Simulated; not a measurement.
Effective masses and thermopower of PbSe under load (space group Cmcm)

Given:

```xyz
4
Lattice="2.1145 -5.8894 0.0000 2.1145 5.8894 0.0000 0.0000 0.0000 4.4117" Properties=species:S:1:pos:R:3 pbc="T T T"
Pb     2.1145    -1.5017     3.3087
Pb     2.1145     1.5017     1.1029
Se     2.1145    -4.3211     3.3087
Se     2.1145     4.3211     1.1029
```

These are PBEsol+D3BJ with spin-orbit coupling, rigid bands (plane waves, PAW) values and carry that method's errors. Condition of this run: hydrostatic pressure -2 GPa (the target of the relaxation). How the cell was made: cell and atoms relaxed with PBEsol+d3bj, then loaded as said.

```
Quantity                                                                 Result
--------------------------------------------  ---------------------------------
band gap                                                                0.29 eV
electron conductivity mass (300 K, dilute)     0.25 (x), 0.30 (y), 0.121 (z) mₑ
hole conductivity mass (300 K, dilute)        0.102 (x), 1.50 (y), 0.103 (z) mₑ
effective density of states N_c (300 K)                             1.2e19 cm⁻³
effective density of states N_v (300 K)                             1.2e19 cm⁻³
density-of-states mass, electrons                                       0.61 mₑ
density-of-states mass, holes                                           0.62 mₑ
Seebeck coefficient, n-type 1e19 cm⁻³, 300 K                          -257 μV/K
Seebeck coefficient, p-type 1e19 cm⁻³, 300 K                           268 μV/K
```

Rigid bands; masses and Seebeck coefficients take one relaxation time τ for all states and one kind of carrier; polarons and phonon drag are left out. Geometry: cell and atoms relaxed with PBEsol+D3(BJ).

PbSe under load (space group Cmcm) is not the form stable at room temperature and pressure; it is a metastable, high-pressure, high- or low-temperature or hypothetical form. PBEsol with a dispersion correction tends to overbind, so the cell can be several per cent short, in bad cases over ten, which usually narrows a gap: PbSe under load (space group Cmcm).
